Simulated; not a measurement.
Bond-angle distributions (per cent of the angles at each element, bins of 10°) of a relaxed model of amorphous carbon (C$_{100}$) at 2.17 g/cm³. Method: PBE-D3(BJ), scalar-relativistic without spin-orbit coupling (plane waves to 420 eV, PAW).

It comes from a melt-quench run on a machine-learned potential (CHGNet), relaxed afterwards by DFT. The hot cell started wider than the set density and was brought back towards it in steps. It is the lowest in DFT energy of 2 quenches. It is a model cell: composition and starting density were chosen by hand, and all elements were melted together. The geometry includes D3(BJ) dispersion. A short ab initio anneal came between quench and relaxation. Its density started from a set value of 3.24 and ended at 2.17 g/cm³. The simulated quench (nominally 410 K/ps over its main leg) is rapid and tends to freeze in more defects than a deposited or slowly cooled glass has. Values belong to this one cell and scatter from quench to quench. Volume and shape were free in the relaxation. On a 2×2×2 Γ-centred mesh force components of up to 0.25 eV/Å stay, since the relaxation ran on one k-point at (1/4, 1/4, 1/4).

Cut-offs for bonds: C-C 1.78 Å.

```tsv
angle (°)	at C
50-60	0
60-70	0
70-80	0
80-90	0
90-100	3
100-110	19
110-120	35
120-130	26
130-140	13
140-150	3
150-160	0
160-170	0
170-180	0
```

They go with these counts of neighbours within the cut-offs, cation contacts included: C mean 3.1, most often 3.
